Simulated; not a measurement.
# ZnGeAs2, response to strain

Consider ZnGeAs₂ in the chalcopyrite structure (space group I-42d, No. 122).

```cif
data_As8Ge4Zn4
_chemical_formula_sum 'As8 Ge4 Zn4'
_space_group_name_H-M_alt 'I-42d'
_space_group_IT_number 122
_space_group_name_Hall 'I -4 2bw'
_cell_length_a 5.65491
_cell_length_b 5.65491
_cell_length_c 11.18732
_cell_angle_alpha 90.000
_cell_angle_beta 90.000
_cell_angle_gamma 90.000
loop_
_atom_site_label
_atom_site_type_symbol
_atom_site_symmetry_multiplicity
_atom_site_Wyckoff_symbol
_atom_site_fract_x
_atom_site_fract_y
_atom_site_fract_z
_atom_site_occupancy
As1 As 8 d 0.24869 0.25000 0.12500 1
Ge1 Ge 4 b 0.00000 0.00000 0.50000 1
Zn1 Zn 4 a 0.00000 0.00000 0.00000 1
```
(The calculation used a cell of 8 atoms; values per cell refer to that cell.)

Strains are applied to the cell and any free atomic positions relax.

The values are results of PBEsol/PAW, no SOC, not measurements.

Notes on the quantities. energy relative to the base: free energy F; pressure: mean of the normal stresses, compression positive.

| variant | energy relative to the base | band gap | shortest interatomic distance | pressure |
|---|---|---|---|---|
| base | 0 meV/atom | 0.16 eV | 2.436 Å | 0.01 GPa |
| isotropic strain −2.25 % | +24 meV/atom | 0.58 eV | 2.377 Å | 5.47 GPa |
| isotropic strain −1.50 % | +10 meV/atom | 0.43 eV | 2.396 Å | 3.45 GPa |
| isotropic strain −0.75 % | ___ | ___ | 2.416 Å | ___ |

Some entries are withheld; estimate them.


- isotropic strain −0.75 %, energy relative to the base: +2.5 meV/atom
- isotropic strain −0.75 %, band gap: 0.29 eV
- isotropic strain −0.75 %, pressure: 1.63 GPa

No phonon test of stability was made. The zero or small gap of ZnGeAs2 can change with the level of theory.
